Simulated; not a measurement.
Consider a (001) superlattice of 6 double layers of Sn and 6 of InSb (both in the zinc blende type), in-plane lattice that of InSb; at each interface one plane holds Sn and Sb half and half, in a 2x1 pattern; the cell holds Sb12Sn24In12.

Computed with PBE (plane waves to 420 eV, PAW). Spin–orbit coupling is left out; with elements this heavy it can move edges by tenths of an eV. Its k-point mesh 4×7×1, Fermi–Dirac width 0.01 eV.

Problem. Predict its period and gap.

Solution. 
| Quantity | Result |
|---|---|
| period | 39.96 Å |
| in-plane lattice vector | 9.393 Å |
| PBE gap of the superlattice over the mesh and listed points off it | closed, bands overlapping by 0.1 eV |
